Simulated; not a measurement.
# Worked sum: energy change on adding H + I to slab B from HI (gas)

We look at the energy change on adding H + I to slab B from HI (gas). Reaction: cell B + HI (gas) → cell A. Negative: the products are lower in energy.

A: a slab of Pt (fcc, Fm-3m) cut along (111), 14 atoms, hexagonal cell of 5.62 Å (27.3 Å²), symmetry Cm within 0.02 Å, 6.9 Å thick under 17 Å of vacuum, in-plane vectors held at the crystal's; planes from bottom to top: Pt4 × 3 | H | I, its two faces unlike (dipole correction applied); added, foreign or displaced atoms, above the top plane: I bound to 3 Pt at 2.73–2.81 Å; H bound to 3 Pt at 1.79–1.86 Å; against B it holds H + I more, on a cell with four atoms a plane. Spin state of A with PBE: run without spin.

B: a slab of Pt (fcc, Fm-3m) cut along (111), 12 atoms, hexagonal cell of 5.62 Å (27.3 Å²), symmetry P-3m1 within 0.02 Å, 4.6 Å thick under 16 Å of vacuum, in-plane vectors held at the crystal's; planes from bottom to top: Pt4 × 3; all atoms within 0.5 Å of the crystal's sites, so no reconstruction; spin state with PBE: run without spin.

Method: PAW, neutral cells at 0 K with nuclei at rest, on structures from PBE. The program runs with its PAW set soft_1. Other levels take these structures. The lattices are those relaxed with PBE, so at other levels the solids can be strained, which adds to the spread. A dispersion term (D3(BJ), or D4 for r2SCAN) was computed beside these levels and is taken off wherever the name lacks it. Space groups of crystals are read within 0.01 Å. The runs are scalar-relativistic, without spin-orbit coupling. Cell A has symmetry Cm within 0.02 Å and got no random move, so less symmetric positions, which may lie lower, weren't tried.

Total energies of the cells in eV, at zero smearing width. They compare only within one column; the weights balance every element.

```csv
cell,atoms,weight,r2SCAN,PBE+D3(BJ)
A: Pt(111) slab with H + I,14,+1,-157998.56891,-157828.21835
B: Pt(111) slab,12,−1,-150452.82042,-150297.21821
HI (gas),2,−1,-7543.89494,-7528.76105
```

r2SCAN: (-157998.56891) − (-150452.82042) − (-7543.89494) = -1.854 eV.

PBE+D3(BJ): (-157828.21835) − (-150297.21821) − (-7528.76105) = -2.239 eV.

What follows from the r2SCAN value: Per mole of the reaction as written, -1.854 eV × 96.485 = -178.9 kJ.
